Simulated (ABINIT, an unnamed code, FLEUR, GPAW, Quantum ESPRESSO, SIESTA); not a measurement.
Ni3Sn4 (C2/m, 7 atoms in the cell) computed with different codes at matched settings

Self-consistent single point.

```
Ni3Sn4
1.0
    6.10508    -2.02729     0.00000
    6.10508     2.02729     0.00000
   -1.34749     0.00000     5.01816
Ni Sn
3 4
Direct
  0.00000   0.00000   0.00000
  0.78416   0.78416   0.66356
  0.21584   0.21584   0.33644
  0.57265   0.57265   0.31357
  0.42735   0.42735   0.68643
  0.82788   0.82788   0.18744
  0.17212   0.17212   0.81256
```

Shared settings, as the unnamed code writes them: kpoints.mp_grid.grid = 3 3 3; scf.occupations.method = fermi_dirac; scf.occupations.width = 0.1 eV. Potentials and cutoffs stand in the table.

```
code                                                                                                                                      model  pressure (GPa)  largest force (eV/Å)           cutoff
----------------  -----------------------------------------------------------------------------------------------------------------------------  --------------  --------------------  ---------------
SIESTA            GGA PBEsol, numerical atomic orbitals DZP, PseudoDojo PBEsol standard norm-conserving potentials (rewritten from UPF to PSML)           -1.03                 0.124      grid 400 Ry
ABINIT                                                                                       PBEsol, PAW (JTH v2.0 PBE PAW, files made for PBE)           -5.29                 0.165            30 Ha
GPAW                                                                                      PBEsol, GPAW PAW datasets PBEsol (made by gpaw-setup)           -1.93                 0.148           850 eV
unnamed                                                                                                         PBEsol, PAW files made with PBE           -1.91                 0.173          default
FLEUR                                                                           PBEsol, all-electron FLAPW (FLEUR), scalar-relativistic valence               –                 0.208  Kmax 3.6 1/bohr
Quantum ESPRESSO                                                                           PBEsol, SSSP 1.1.2 efficiency (PBE) pseudopotentials           -1.93                 0.159            50 Ry
```

Size of the force on each atom (eV/Å): Sizes of forces hide their directions.

| code | Ni1 | Ni2 | Ni3 | Sn4 | Sn5 | Sn6 | Sn7 |
|---|---|---|---|---|---|---|---|
| SIESTA | 0.000 | 0.060 | 0.060 | 0.105 | 0.105 | 0.124 | 0.124 |
| ABINIT | 0.000 | 0.041 | 0.041 | 0.165 | 0.165 | 0.027 | 0.027 |
| GPAW | 0.000 | 0.050 | 0.050 | 0.148 | 0.148 | 0.030 | 0.030 |
| unnamed code | 0.000 | 0.041 | 0.041 | 0.173 | 0.173 | 0.031 | 0.031 |
| FLEUR | 0.000 | 0.046 | 0.046 | 0.208 | 0.208 | 0.048 | 0.048 |
| Quantum ESPRESSO | 0.000 | 0.041 | 0.041 | 0.159 | 0.159 | 0.029 | 0.029 |

A dash marks a value that a program does not give, or that is left out as unsure.

On the unnamed code's run: spin polarisation is off.

The spread over the programs that give each value: pressure within 4.26 GPa; largest force within 0.084 eV/Å.

SIESTA uses small atom-centred bases, whose incompleteness enters pressures, forces and empty levels differently from a plane-wave cutoff. FLEUR treats all electrons, but the usual bases taken here (sphere radii, linearisation, local orbitals, empty states) were not tested for convergence, so the values are no reference for the others. The unnamed code's pressure is given at a fixed set of plane waves, as the other plane-wave codes print theirs. In the pressure, ABINIT (by 3.36) lies more than 1 GPa from the median of the plane-wave programs. In the force vectors, SIESTA (by 0.118) lies more than 0.08 eV/Å from the median of the plane-wave programs.

On the base mesh (4 4 3) the same programs gave: the unnamed code pressure -1.81 GPa; Quantum ESPRESSO pressure -1.87 GPa; ABINIT pressure -5.20 GPa; GPAW pressure -1.85 GPa; SIESTA pressure -0.94 GPa.

The starting cell comes from a database of computed structures (which also holds hypothetical and non-ambient phases and stackings), without a prior relaxation at this level.

Left out of this page: CP2K (on another mesh).

Keys are those of the unnamed code.
